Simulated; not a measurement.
(NaCl)6/(AgCl)6 rock salt (001) superlattice on NaCl, space group P4/nmm.

```xyz
24
Lattice="4.0285 0.0000 0.0000 0.0000 4.0285 0.0000 0.0000 0.0000 33.6045" Properties=species:S:1:pos:R:3 pbc="T T T"
Na     0.0000     0.0000    -0.0419
Cl     2.0143     2.0143    -0.0222
Na     2.0143     2.0143     2.8304
Cl     0.0000     0.0000     2.8228
Na     0.0000     0.0000     5.6711
Cl     2.0143     2.0143     5.6732
Na     2.0143     2.0143     8.5212
Cl     0.0000     0.0000     8.5192
Na     0.0000     0.0000    11.3620
Cl     2.0143     2.0143    11.3695
Na     2.0143     2.0143    14.2342
Cl     0.0000     0.0000    14.2146
Ag     0.0000     0.0000    16.9978
Cl     2.0143     2.0143    17.0406
Ag     2.0143     2.0143    19.7877
Cl     0.0000     0.0000    19.7636
Ag     0.0000     0.0000    22.5146
Cl     2.0143     2.0143    22.5276
Ag     2.0143     2.0143    25.2823
Cl     0.0000     0.0000    25.2693
Ag     0.0000     0.0000    28.0092
Cl     2.0143     2.0143    28.0333
Ag     2.0143     2.0143    30.7991
Cl     0.0000     0.0000    30.7563
```

Method: PBE (plane waves to 420 eV, PAW). No spin–orbit coupling; PBE gaps are too small against experiment. Its k-point mesh 6×6×1, Fermi–Dirac width 0.01 eV.

Task: List the levels next to the gap at Γ of this cell's own (folded) zone, from the top of the valence band (the table ends after a fixed count of bands, which can cut a degenerate set).

Result: 
| band | E − E_v (eV) |
|---|---|
| v4 | -1.366 |
| v3 | -1.346 |
| v2 | -1.199 |
| v1 | -1.160 |
| c1 | 1.289 |
| c2 | 1.931 |
| c3 | 2.606 |
| c4 | 2.711 |
